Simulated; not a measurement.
Take Fe$_{8}$N (space group I4/mmm, No. 139; a = 5.5688 Å, c = 6.1432 Å; ferromagnetic; a cell from a computed database, its experimental status unchecked) as the base.

All numbers come from PBEsol (plane waves to 420 eV, PAW, without spin-orbit coupling).

One change was made to it. Results:

```
quantity                          base    after
-----------------------------  -------  -------
band gap                          zero     zero
shortest interatomic distance  1.802 Å  2.139 Å
```

**Question.** Name the change that was made.
A. N → As
B. Fe → B
C. Fe → Os

**Answer.** A, N → As. For comparison, the shortest interatomic distance in the other runs: Fe → B gives 1.307 Å; Fe → Os gives 2.064 Å.

Other magnetic orders, which the real material may have, were not ruled out. No phonon test of stability was made. As relaxed here, Fe8As, B8N and Os8N are hypothetical phases, not in the database extracts checked. Spin-polarised in the final run: Fe8As and base; the other runs are not. An odd electron count without spin: B8N and Os8N. B8N and Os8N (to Fm-3m) changed shape or symmetry markedly on relaxing and may have left the parent's structure type.

The program is an electronic-structure code.
